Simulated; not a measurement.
System: NdC2 (I4/mmm, No. 139). Method: PBEsol (PAW).

Run with plane-wave cutoff 500 eV, 14×14×14 k mesh, Fermi–Dirac smearing 0.05 eV, spin-polarised start, scalar-relativistic PAW data made under PBE.

Cell (relaxed at this level):

```
CELL_PARAMETERS angstrom
     -1.87294     1.87294     3.15968
      1.87294    -1.87294     3.15968
      1.87294     1.87294    -3.15968
ATOMIC_POSITIONS crystal
  Nd 0.00000 0.00000 0.00000
  C  0.39742 0.39742 0.00000
  C  0.60258 0.60258 0.00000
```

Q: Estimate the magnetic moment (largest site, within a sphere) that the calculation returns.

A: 
magnetic moment (largest site, within a sphere): 3.02 μB

The run finds no gap.

Note: the magnetic order was assumed, not searched for or taken from measurement; the 4f shell is treated without U or exact exchange, so its levels and filling can be wrong.

Moments are spin moments.

Spin–orbit coupling is not included.

The program is a code for electronic structure.
